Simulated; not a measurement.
Consider the following.

```
NbH2
1.0
    3.03778     0.00000     0.00000
   -1.51889     2.63079     0.00000
    0.00000     0.00000     3.33417
Nb H
1 2
Direct
  0.00000   0.00000   0.00000
  0.33333   0.66667   0.25156
  0.66667   0.33333   0.74844
```

This is a hypothetical structure; the known NbH2 has the fluorite structure. The atoms were relaxed with the cell held fixed. No spin polarisation.

Level of theory: DFT with PBE-D3(BJ), PAW potentials and a 420 eV plane-wave cutoff, no SOC. k-mesh 22×22×18 (Γ-centred); smearing 0.1 eV (Fermi–Dirac).

Task: Predict the pressure, band gap and space group.

Result: 
```json
{
  "pressure": "-3.3 GPa",
  "band_gap": "zero",
  "space_group": "P-3m1 (No. 164)"
}
```

Relaxations keep the symmetry of their start, so a distortion to a lower symmetry or another phase is not found.
